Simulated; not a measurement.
System: YN (model structure, started from the GeS type, Fm-3m, No. 225, 8 atoms in the cell). Method: PBE (plane waves, PAW).

Numerical settings: plane-wave cutoff 500 eV, 4×12×10 k mesh (along the axes of the cell as run), Fermi–Dirac smearing 0.05 eV, scalar-relativistic PAW data made under PBE.

Cell (relaxed at this level):

```
CELL_PARAMETERS angstrom
      9.81155     0.00000     0.00000
      0.00000     3.46900     0.00000
      0.00000     0.00000     3.46908
ATOMIC_POSITIONS crystal
  Y  0.12500 0.25000 0.25000
  Y  0.37500 0.75000 0.75000
  Y  0.87500 0.75000 0.75000
  Y  0.62500 0.25000 0.25000
  N  0.87500 0.25000 0.25000
  N  0.62500 0.75000 0.75000
  N  0.12500 0.75000 0.75000
  N  0.37500 0.25000 0.25000
```

Q: Give the computed band gap.

A: 
- band gap: 0.21 eV (on the SCF k mesh)

Spin–orbit coupling is not included.

A model structure was made by putting elements into a prototype or built by hand; here it ended with the formula and space group of a phase in our tables.
